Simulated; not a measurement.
A structure of hcp Hf, six planes-slab (6 atoms) off equilibrium:

```xyz
6
Lattice="3.1600 0.0000 0.0000 -1.5800 2.7366 0.0000 0.0000 0.0000 30.6400" Properties=species:S:1:pos:R:3 pbc="T T T"
Hf     0.0000     1.8244     9.0000
Hf     1.5800     0.9122    11.5280
Hf     0.0000     1.8244    14.0560
Hf     1.5800     0.9122    16.5840
Hf     0.0000     1.8244    19.1120
Hf     1.5800     0.9122    21.6400
```

Calculation: PBE+D3(BJ) (plane waves to 420 eV, PAW). Scalar-relativistic, without spin–orbit coupling. Its k-point mesh 18×18×1, Fermi–Dirac width 0.05 eV.

Task: What forces act on the atoms (eV/Å, in the order given)?

Result: 
| atom | Fx | Fy | Fz |
|---|---|---|---|
| Hf1 | 0.000 | 0.000 | 0.576 |
| Hf2 | 0.000 | 0.000 | -0.651 |
| Hf3 | 0.000 | 0.000 | 0.136 |
| Hf4 | 0.000 | 0.000 | -0.136 |
| Hf5 | 0.000 | 0.000 | 0.651 |
| Hf6 | 0.000 | 0.000 | -0.576 |
